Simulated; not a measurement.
Amorphous cells of 7 compositions: the gap between the highest filled and lowest empty level at the zone centre, by PBE and by a single point of r2SCAN on the same geometry (PBE, scalar-relativistic without spin-orbit coupling (plane waves to 420 eV, PAW); r2SCAN at 500 eV). The networks come from melt-quench runs on the CHGNet potential at compositions and starting densities chosen by hand, with anions pushed apart in the CHGNet dynamics, and DFT then relaxed them. The cells are small and were quenched far faster than real films, so single cells scatter. Defect or tail levels can set these gaps. The rows are the first to finish with both values and no moments.

| cell | PBE gap x (eV) | r2SCAN gap y (eV) |
|---|---|---|
| A (Si14B14C14N28, 2.15 g/cm3) | 0.65 | 0.77 |
| B (Si20B10N30Hf, 2.70 g/cm3) | 0.65 | 0.73 |
| C (Si24O12C12N20H8, 2.30 g/cm3) | 0.77 | 0.91 |
| D (Si30N44Ti3, 3.05 g/cm3) | 1.73 | 2.00 |
| E (Si45N60, 2.94 g/cm3) | 1.89 | 2.27 |
| F (Si15B15N35, 2.20 g/cm3) | 1.97 | withheld |
| G (Si30N41Al, 2.96 g/cm3) | 2.58 | 2.97 |

Q: Fit a straight line through the 6 full rows and predict the withheld value for F (Si15B15N35, 2.20 g/cm3).

A: Means: x = 1.378, y = 1.608. Slope = Σ(Δx Δy) / Σ(Δx²) = 3.788 / 3.26 = 1.16; the r.m.s. residual is 0.035. Prediction: 1.608 + 1.16 × (1.97 − 1.378) = 2.30. The run gave 2.37, 0.07 above the line.
